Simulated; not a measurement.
The reference is CaS in the rock salt structure (space group Fm-3m, No. 225; a = 5.633 Å). Axes: x, y, z lie along the cube axes.

Computed with PBEsol (PAW, no spin-orbit coupling).

Perturbation: uniaxial strain ε_zz = −2.00 %, all other strain components held at zero; the atoms relax in the strained cell.

### Question
Predict the stress tensor and what it implies for the stiffness.

### Answer
Stress of the strained cell less that of the base (GPa, compression positive):
```
   0.47    0.00    0.00
   0.00    0.47    0.00
   0.00    0.00    3.15
```

Then −Δσ_ii/ε with ε = -0.0200 gives secant stiffness values (nonlinear terms included at this strain): C33 ≈ 157 GPa, C13 ≈ 24 GPa and C23 ≈ 24 GPa.

As a check, the harmonic strain energy −½ V₀ Δσ:ε is 4.4 meV/atom; the computed energy rise is 4.2 meV/atom.

No phonon test of stability was made.
